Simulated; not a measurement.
Output of an unnamed-code run (abridged):

```
WARN dft: RAYON_NUM_THREADS=1 ignored (pool sized by the plan → 1); use --threads N
Pseudopotentials: kind: paw
Pseudopotential: N, paw, valence charge 5
Crystal: 8 atoms, lattice volume = 196.640 Å³
Basis set: ecut = 420 eV, 3887 PW (Γ), exchange–correlation on 80×80×80 points (8 copies of the dense FFT grid, shifted against one another)
Bands: 28, of which v1, the nominal top of the filled ones, is band 20 counted from 1 (19 counted from 0)
Symmetry: 12 space group operations
Space group: P213 (ITA 198), of the structure as read, at distance tolerance 5.8e-5 Å
k-points: 24 of 216 (time reversal used)
Initial density: superposition of atomic densities (chi_scale 0.1, normalization cell)
Initial wavefunctions: pseudopotential atomic-orbital guess
Eigensolver: davidson
Functional: x = pbe(κ = 0.804, μ = 0.2195149727645171), c = pbe(β = 0.06672455060314922)
SCF iter   1: F=—  HF=-3075.208985 eV  |F-HF|=—  |Δ(HF+E_count)|=         —  Δρ=8.78e-2  dr2=7.92e0  ethr=3.10e-3  ⟨swp⟩=5.2  Hψ=2870  notcnv=0
all-band conjugate gradients solve this SCF's bands
preconditioner: auto → Resta (q_TF=auto, 2.092 Å⁻¹)
SCF iter   2: F=—  HF=-3072.658774 eV  |F-HF|=—  |Δ(HF+E_count)|=    2.55e0  Δρ=3.92e-2  dr2=1.31e0  ethr=3.10e-3  ⟨swp⟩=3.0  Hψ=1610  notcnv=0  defer=36
SCF iter   3: F=—  HF=-3072.203134 eV  |F-HF|=—  |Δ(HF+E_count)|=   4.56e-1  Δρ=5.76e-3  dr2=2.73e-2  ethr=3.10e-3  ⟨swp⟩=2.0  Hψ=1272  notcnv=0  defer=36
SCF iter   4: F=—  HF=-3072.202810 eV  |F-HF|=—  |Δ(HF+E_count)|=   3.24e-4  Δρ=5.84e-4  dr2=9.24e-4  ethr=6.84e-5  ⟨swp⟩=2.0  Hψ=1400  notcnv=0  defer=40
SCF iter   5: F=—  HF=-3072.203314 eV  |F-HF|=—  |Δ(HF+E_count)|=   5.05e-4  Δρ=3.90e-4  dr2=2.74e-4  ethr=2.31e-6  ⟨swp⟩=2.0  Hψ=1264  notcnv=0  defer=40
SCF iter   6: F=—  HF=-3072.203269 eV  |F-HF|=—  |Δ(HF+E_count)|=   4.54e-5  Δρ=2.63e-4  dr2=1.34e-4  ethr=6.86e-7  ⟨swp⟩=2.0  Hψ=1112  notcnv=0  defer=40
SCF iter   7: F=—  HF=-3072.203241 eV  |F-HF|=—  |Δ(HF+E_count)|=   2.79e-5  Δρ=3.63e-5  dr2=2.85e-6  ethr=3.36e-7  ⟨swp⟩=2.8  Hψ=1186  notcnv=0  defer=40
SCF iter   8: F=—  HF=-3072.203201 eV  |F-HF|=—  |Δ(HF+E_count)|=   4.01e-5  Δρ=8.36e-6  dr2=1.47e-7  ethr=7.12e-9  ⟨swp⟩=2.0  Hψ=1016  notcnv=0  defer=40
SCF iter   9: F=-3072.203201 eV  HF=-3072.203201 eV  |F-HF|=2.53e-10  |Δ(HF+E_count)|=   4.18e-9  Δρ=1.20e-6  dr2=3.24e-9  ethr=2.50e-10  ⟨swp⟩=7.9  Hψ=2738  notcnv=0
SCF 1 converged in 9 iterations: F = -3072.203201 eV  dr2 = 3.24e-9
SCF converged after 9 iterations
Free energy (F): -3072.203201 eV
Harris-Foulkes:  -3072.203201 eV  (|F-HF|=2.53e-10)
Internal energy: -3072.203201 eV  (E = F + TS)
E sigma→0 (E₀):  -3072.203201 eV
Fermi energy:    -2.255855 eV
--- Per-component energies (eV) ---
  E_band       = -437.356445
  E_kinetic    = 981.678825
  E_local      = -2971.585859  (includes V_loc(G=0)·N_el)
  E_nonlocal   = 297.700887
  E_hartree    = 995.069166
  E_xc         = -453.515293
  E_vxc        = -571.488612  (∫ρ·V_xc dr)
  E_paw        = -1024.875587  (= ΣΔE_a)
  E_vpaw       = -163.805064  (= ΣTr[D̂ρ^β])
  E_aug_tail   = 0.006446  (compensation charges beyond the density's cutoff)
  E_ewald      = -896.681785
  E_smearing   = -0.000000  (= −TS)
  E_closure    = -0.000000  (closes the sum)
  Σ components = -3072.203201   (vs F -3072.203201, Δ=0.00e0)
--- Forces (eV/Å), atoms counted from 1 ---
  atom   1  N     -0.32390969    -0.32390969    -0.32390969
  atom   2  N      0.32390969     0.32390969    -0.32390969
  atom   3  N     -0.32390969     0.32390969     0.32390969
  atom   4  N      0.32390969    -0.32390969     0.32390969
  atom   5  N      0.31476966     0.31476966     0.31476966
  atom   6  N     -0.31476966    -0.31476966     0.31476966
  atom   7  N      0.31476966    -0.31476966    -0.31476966
  atom   8  N     -0.31476966     0.31476966    -0.31476966
  max |Σ_I F_I| component: 1.11e-16 eV/Å
--- Stress (GPa, compression-positive) ---
       -0.368987      -0.000000       0.000000
       -0.000000      -0.368987       0.000000
        0.000000       0.000000      -0.368987
  P = ⅓ Tr σ = -0.3690 GPa (-3.690 kbar)
  The stress holds the Pulay correction. Without it, at fixed plane waves, as pw.x and ABINIT print it: P = -0.5589 GPa
--- Band table (eV; the first three rows and the last of 24) ---
  k-point 0: bands = ["-24.0508", "-24.0094", "-24.0094", "-24.0094", "-9.5282", "-9.5282", "-9.5282", "-9.3997", "-7.6176", "-7.6176", "-7.6176", "-7.4564", "-7.4564", "-7.3216", "-7.3216", "-7.3216", "-6.7550", "-6.0372", "-6.0372", "-6.0372", [...]
  k-point 1: bands = ["-24.0480", "-24.0124", "-24.0093", "-24.0089", "-9.5312", "-9.5267", "-9.5147", "-9.4075", "-7.6268", "-7.6119", "-7.6083", "-7.4697", "-7.4496", "-7.3755", "-7.3390", "-7.3302", "-6.6617", "-6.0660", "-6.0326", "-6.0315", [...]
  k-point 2: bands = ["-24.0405", "-24.0199", "-24.0091", "-24.0089", "-9.5284", "-9.5245", "-9.4902", "-9.4291", "-7.6366", "-7.6117", "-7.5874", "-7.5053", "-7.4397", "-7.4267", "-7.3789", "-7.3590", "-6.4746", "-6.1499", "-6.0236", "-6.0232", [...]
  k-point 23: bands = ["-24.0194", "-24.0194", "-24.0194", "-24.0194", "-9.5208", "-9.5208", "-9.5208", "-9.5208", "-7.6166", "-7.6166", "-7.6166", "-7.6166", "-7.3152", "-7.3152", "-7.3152", "-7.3152", "-6.2033", "-6.2033", "-6.2033", "-6.2033", [...]
```

The structure:

```xyz
8
Lattice="5.8151 0.0000 0.0000 0.0000 5.8151 0.0000 0.0000 0.0000 5.8151" Properties=species:S:1:pos:R:3 pbc="T T T"
N      0.3716     0.3716     0.3716
N      2.5360     5.4435     3.2791
N      3.2791     2.5360     5.4435
N      5.4435     3.2791     2.5360
N      5.5484     5.5484     5.5484
N      3.1742     0.2667     2.6409
N      2.6409     3.1742     0.2667
N      0.2667     2.6409     3.1742
```

### Question
Write an input that gives this output.

### Answer
Other spellings and defaults could give the same log, and not every line can be read from it. The input that was run (DFT, PBE, plane waves, PAW files):

Unnamed-code input:
```yaml
crystal:
  lattice:
    - [5.81510000, 0.00000000, 0.00000000]
    - [0.00000000, 5.81510000, 0.00000000]
    - [0.00000000, 0.00000000, 5.81510000]
  atoms:
    - { symbol: N, position: [0.06390000, 0.06390000, 0.06390000] }
    - { symbol: N, position: [0.43610000, 0.93610000, 0.56390000] }
    - { symbol: N, position: [0.56390000, 0.43610000, 0.93610000] }
    - { symbol: N, position: [0.93610000, 0.56390000, 0.43610000] }
    - { symbol: N, position: [0.95414000, 0.95414000, 0.95414000] }
    - { symbol: N, position: [0.54586000, 0.04586000, 0.45414000] }
    - { symbol: N, position: [0.45414000, 0.54586000, 0.04586000] }
    - { symbol: N, position: [0.04586000, 0.45414000, 0.54586000] }
basis:
  ecutwfc: 420.0
kpoints:
  mp_grid: { grid: [6, 6, 6] }
hamiltonian:
  xc: pbe
  pseudopotentials: { paw: { folder: ./paw }, kind: paw }
scf:
  occupations: { method: fermi_dirac, width: 0.02 }
output:
  forces: true
  eigenvalues: true
  stress: true
```

The starting cell comes from a database of computed structures (which also holds hypothetical and non-ambient phases and stackings), without a prior relaxation at this level. The unnamed code's pressure includes its estimate of the finite-basis (Pulay) stress.

The unnamed code is a quantum-chemistry and plane-wave program.
